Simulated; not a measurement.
**AgRhO$_{2}$ (space group R-3m, No. 166; a model cell, its experimental status unchecked)**

```
CELL_PARAMETERS angstrom
      1.55300     0.89662     6.28409
     -1.55300     0.89662     6.28409
      0.00000    -1.79325     6.28409
ATOMIC_POSITIONS crystal
  Ag 0.00000 0.00000 0.00000
  Rh 0.50000 0.50000 0.50000
  O  0.11327 0.11327 0.11327
  O  0.88673 0.88673 0.88673
```

Level of theory: PBE/PAW, scalar-relativistic without spin-orbit coupling. k-mesh 12×12×12 (Γ-centred); smearing 0.05 eV (Fermi–Dirac).

- Volume per atom: 13.13 Å³
- Density: 7.68 g/cm³
- Band gap: 0.45 eV, indirect, S₂–F (13 % along) → k = (0.083, 0.417, 0.417) in the run's primitive reciprocal basis
- Total energy: -3781.385 eV/atom (σ→0; compares only within this code and set-up)

Stability against distortions was not tested.
